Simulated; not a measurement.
# B₂O₃ (P3₁21, No. 152): properties by level of theory

```json
[
 {"level (code)": "LDA", "lattice parameter a (Å)": "4.290", "lattice parameter c (Å)": "8.056"},
 {"level (code)": "PBE", "lattice parameter a (Å)": "4.405", "lattice parameter c (Å)": "8.903"},
 {"level (code)": "PBE-D4", "lattice parameter a (Å)": "4.364", "lattice parameter c (Å)": "8.437"},
 {"level (code)": "r²SCAN", "lattice parameter a (Å)": "4.344", "lattice parameter c (Å)": "8.393"},
 {"level (code)": "r²SCAN-D4", "lattice parameter a (Å)": "4.331", "lattice parameter c (Å)": "8.284"},
 {"level (code)": "r²SCAN+rVV10", "lattice parameter a (Å)": "4.324", "lattice parameter c (Å)": "8.222"}
]
```

The program's density-functional and Hartree–Fock values are scalar-relativistic unless marked +SOC, with PAW data made under PBE.

The computed numbers hold no vibrational or temperature effects.

The program is a first-principles code.
